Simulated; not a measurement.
Given:

```
MoS2
1.0
    1.55928     0.90025     5.72029
   -1.55928     0.90025     5.72029
    0.00000    -1.80050     5.72029
Mo S
1 2
Direct
  0.99972   0.99972   0.99972
  0.42382   0.42382   0.42382
  0.24248   0.24248   0.24248
```

Calculation: PBEsol+D3BJ with spin-orbit coupling, rigid bands (plane waves, PAW). Condition of this run: uniaxial stress zz = 1 GPa (compression positive) (the target of the relaxation). Cell: cell and atoms relaxed with PBEsol+d3bj, then loaded as said.

Problem. Predict the electron conductivity mass (n e² τ/σ) at 300 K, by direction if it differs.

Solution. 0.65 (x), 0.65 (y), 0.44 (z) mₑ.

Problem. What conductivity effective mass do dilute holes have at 300 K?

Solution. 0.42 (x), 0.42 (y), 1.26 (z) mₑ.

Problem. And the band gap?

Solution. 0.41 eV at this level; semilocal functionals usually fall short of the measured gap.

Rigid bands, one relaxation time for all states, no polarons. Geometry: cell and atoms relaxed with PBEsol+D3(BJ).

PBEsol with a dispersion correction tends to overbind, so the cell can be several per cent short, in bad cases over ten, which usually narrows a gap: MoS2 under load (space group R3m).
